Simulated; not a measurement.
# A thin layer of composition Al (2 atoms a cell, 2.4 Å from the lowest to the highest atom), built from the crystal Al of space group 225, at the in-plane lattice given

All values below come from PBE with D3(BJ) dispersion (plane waves to 420 eV, PAW).

Slab: 2 atoms; k 12x12x1, smearing 0.1 eV, dipole-corrected; all atoms relaxed; held to the start's symmetry, so lower structures may exist; no spin, no spin-orbit, no U.

End structure:

```
CELL_PARAMETERS angstrom
      2.86378     0.00000     0.00000
      1.43189     2.48011     0.00000
      0.00000     0.00000    85.00000
ATOMIC_POSITIONS crystal
  Al 0.66667 0.66667 0.09363
  Al 0.00000 0.00000 0.12212
```

```json
{
  "work_function_of_the_top_face": "4.14 eV",
  "energy_released_by_relaxation": "0.009 eV",
  "cost": "about 110 core-seconds (a rough figure)"
}
```
